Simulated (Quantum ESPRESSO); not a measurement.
Checking a run of Quantum ESPRESSO on the (001) slab of AlN (cut from a parent of space group no. 186; 8 atoms in the cell). The aim is a self-consistent single point with DFT, PBE, plane waves, PseudoDojo standard norm-conserving (PBE) pseudopotentials.

The input file:

```fortran
&control
  calculation = 'scf'
  prefix = 'aln'
  outdir = './work'
  pseudo_dir = './'
  tprnfor = .true.
  tefield = .true.
  dipfield = .true.
/
&system
  ibrav = 4
  celldm(1) = 5.9624310540
  celldm(3) = 7.644660480108
  nat = 8
  ntyp = 2
  ecutwfc = 85
  occupations = 'smearing'
  smearing = 'fermi-dirac'
  degauss = 0.136
  edir = 3
  emaxpos = 0.970
  eopreg = 0.05
  eamp = 0.0
/
&electrons
  conv_thr = 1.0d-10
  mixing_beta = 0.4
  mixing_mode = 'local-TF'
/
ATOMIC_SPECIES
Al    26.9815  Al.upf
N     14.0070  N.upf
ATOMIC_POSITIONS alat
Al    0.5000000000    0.2886751346    2.7240600922
Al    0.0000000000    0.5773502692    3.5190971375
Al    0.5000000000    0.2886751346    4.3141112487
Al    0.0000000000    0.5773502692    5.1091482940
N     0.5000000000    0.2886751346    3.3305186527
N     0.0000000000    0.5773502692    2.5355121861
N     0.5000000000    0.2886751346    4.9206003879
N     0.0000000000    0.5773502692    4.1255633427
K_POINTS automatic
6 6 1  0 0 0
```

Log, with long lists cut:

```
     Presently no symmetry can be used with electric field
     G-vector sticks info
     --------------------
     sticks:   dense  smooth     PW     G-vecs:    dense   smooth      PW
     Sum         847     847    253               148833   148833   25685

   [... lines left out ...]
         6        N      tau(   6) = (   0.0000000   0.5773503   2.5355122  )
         7        N      tau(   7) = (   0.5000000   0.2886751   4.9206004  )
         8        N      tau(   8) = (   0.0000000   0.5773503   4.1255633  )

     number of k points=    20  Fermi-Dirac smearing, width (Ry)=  0.1360
                       cart. coord. in units 2pi/alat
        k(    1) = (   0.0000000   0.0000000   0.0000000), wk =   0.0555556
        k(    2) = (   0.0000000   0.1924501   0.0000000), wk =   0.1111111
        k(    3) = (   0.0000000   0.3849002   0.0000000), wk =   0.1111111
   [... 17 lines left out ...]

     Dense  grid:   148833 G-vectors     FFT dimensions: (  36,  36, 270)

     Initial potential from superposition of free atoms

     starting charge      31.9902, renormalised to      32.0000

     negative rho (up, down):  2.251E-05 0.000E+00

     Adding external electric field

     Computed dipole along edir(3) :
        Dipole                0.0069 Ry au,          0.0174 Debye
        Dipole field          0.0001 Ry au,

        Potential amp.       -0.0053 Ry
        Total length         43.3017 bohr
     Self-consistent Calculation

     iteration #  1     ecut=    85.00 Ry     beta= 0.40

     Adding external electric field

     Computed dipole along edir(3) :
        Dipole                0.0204 Ry au,          0.0520 Debye
        Dipole field          0.0002 Ry au,

        Potential amp.       -0.0159 Ry
        Total length         43.3017 bohr

     total energy              =    -102.67770087 Ry
     estimated scf accuracy    <       2.91304343 Ry

     iteration #  2     ecut=    85.00 Ry     beta= 0.40

     Adding external electric field

     Computed dipole along edir(3) :
   [... lines left out ...]
        Dipole field         -0.0000 Ry au,

        Potential amp.        0.0035 Ry
        Total length         43.3017 bohr

     total energy              =    -102.70984180 Ry
     estimated scf accuracy    <          1.1E-10 Ry

     iteration # 31     ecut=    85.00 Ry     beta= 0.40

     Adding external electric field

     Computed dipole along edir(3) :
        Dipole               -0.0046 Ry au,         -0.0117 Debye
        Dipole field         -0.0000 Ry au,

        Potential amp.        0.0036 Ry
        Total length         43.3017 bohr
     End of self-consistent calculation

     the Fermi energy is     1.0176 ev

!    total energy              =    -102.70984180 Ry
     estimated scf accuracy    <          7.3E-12 Ry
     smearing contrib. (-TS)   =      -1.27453550 Ry
     internal energy E=F+TS    =    -101.43530630 Ry

     electric field correction =       0.00000019 Ry

     convergence has been achieved in  31 iterations

     Forces acting on atoms (cartesian axes, Ry/au):

     atom    1 type  1   force =    -0.00000000    0.00000000   -0.06225045
     atom    2 type  1   force =    -0.00000000    0.00000000   -0.00095440
     atom    3 type  1   force =    -0.00000000    0.00000000    0.00593225
     atom    4 type  1   force =    -0.00000000    0.00000000    0.04761461
     atom    5 type  2   force =    -0.00000001   -0.00000002    0.00311343
     atom    6 type  2   force =     0.00000001    0.00000001    0.03115953
     atom    7 type  2   force =     0.00000000    0.00000000   -0.01980686
     atom    8 type  2   force =     0.00000001    0.00000001   -0.00480812

     Total force =     0.087031     Total SCF correction =     0.000008

   JOB DONE.
```

Question: Is anything amiss in this input, and did it matter?

Answer: The run is not sound. The fault is an energy in the wrong unit. A bare number is read in the key's own unit, and eV, Ry (13.6 eV) and Ha (27.2 eV) lie far apart, so the setting ends up far from the one that was meant. To fix it, convert the value to the unit that the key expects. The run converged in 31 iterations without an error; against the sound input the free energy goes down by 1.08 eV/atom and the largest force goes from 2.412 to 1.601 eV/Å. Both changes are those of a run with 20 bands, too few for so wide a smearing: the highest band is still partly filled, so more bands would shift them.

An input that runs soundly differs in these lines (not the only fix; some lines may just follow from the change or write a value another way):
```diff
-  degauss = 0.136
+  degauss = 0.0099958
```

With that input, the run converged in 33 iterations: free energy E − TS -1388.7652 eV; Fermi level (on the code's own zero) 0.10 eV; largest force (vector length) 2.412 eV/Å (DFT, PBE, plane waves, PseudoDojo standard norm-conserving (PBE) pseudopotentials).

On the sound input: the starting cell comes from a database of computed structures (which also holds hypothetical and non-ambient phases and stackings), without a prior relaxation at this level. The slab is cut from that crystal, and its faces are unrelaxed. Its lattice was rescaled in the plane by a random factor within 2.5 % of one. Spin polarisation is off, though cut faces can carry moments; the slab shows no gap. Forces in this geometry exceed 1 eV/Å. Without a gap this mesh is coarse (it stands for a supercell whose shortest in-plane vector is 19 Å).
